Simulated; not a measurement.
CaF2 (Pnma, No. 62, 12 atoms in the cell; start mp-10464; a measured phase of this formula has another space group)

These are r²SCAN+rVV10 (plane waves, PAW) values and carry that method's errors.

Run with plane-wave cutoff 560 eV, 6×10×6 k mesh (along the axes of the cell as run), Fermi–Dirac smearing 0.01 eV, scalar-relativistic PAW data made under PBE.

Cell (relaxed at this level):

```
CELL_PARAMETERS angstrom
      5.89839     0.00000     0.00000
      0.00000     3.53982     0.00000
      0.00000     0.00000     6.94476
ATOMIC_POSITIONS crystal
  Ca 0.24868 0.25000 0.88727
  Ca 0.75132 0.75000 0.11273
  Ca 0.25132 0.75000 0.38727
  Ca 0.74868 0.25000 0.61273
  F  0.47728 0.25000 0.16592
  F  0.52272 0.75000 0.83408
  F  0.02272 0.75000 0.66592
  F  0.97728 0.25000 0.33408
  F  0.64317 0.75000 0.42710
  F  0.35683 0.25000 0.57290
  F  0.85683 0.25000 0.92710
  F  0.14317 0.75000 0.07290
```

```
Item                Result
--------  ----------------
band gap  8.76 eV (direct)
```

It cost roughly 4 core-minutes of CPU time.

A start named mp-… is a Materials Project structure, which need not be a measured phase.

The program is a first-principles code.
